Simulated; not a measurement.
A computed series for LaFePO: response to strain

The parent structure is LaFePO (space group P4/nmm, No. 129; a = 3.932 Å, c = 8.508 Å; non-magnetic; a cell from a computed database, its experimental status unchecked). Axes: x, y, z lie along a, b, c of the conventional cell.

Strains are applied to the cell and any free atomic positions relax; under biaxial strain the out-of-plane vector relaxes too; under stress the whole cell relaxes.

The values are results of an electronic-structure code, PBE, PAW, cutoff 420 eV, no spin-orbit coupling, not measurements.

Notes on the quantities. pressure: mean of the normal stresses, compression positive; energy relative to the base: free energy F.

| change | pressure | energy relative to the base | shortest interatomic distance |
|---|---|---|---|
| base | 0.0 GPa | 0 meV/atom | 2.229 Å |
| biaxial strain +4.19 %, plane normal [001], relaxed out of plane | -5.8 GPa | – | 2.275 Å |
| isotropic strain +0.47 % | -1.5 GPa | +1.1 meV/atom | 2.236 Å |
| tensor shear ε_xz = −0.66 % | 0.0 GPa | +0.4 meV/atom | 2.226 Å |
| uniaxial stress, 1 GPa compression along z | – | +0.5 meV/atom | 2.229 Å |

Without a gap, meshes like the base's 12×12×6 leave anisotropic stresses uncertain by several tenths of a GPa, and small strain energies with them. Stability under load was not tested beyond the relaxation. Starting moments died away, wholly or in part, for the base; another magnetic solution may exist. No Hubbard U is applied and the magnetic state is the run's own (LaFePO not spin-polarised; LaFePO non-magnetic); small cells can't hold the antiferromagnetic order that many such compounds have, so gaps and moments can be off. All final runs are without spin polarisation.
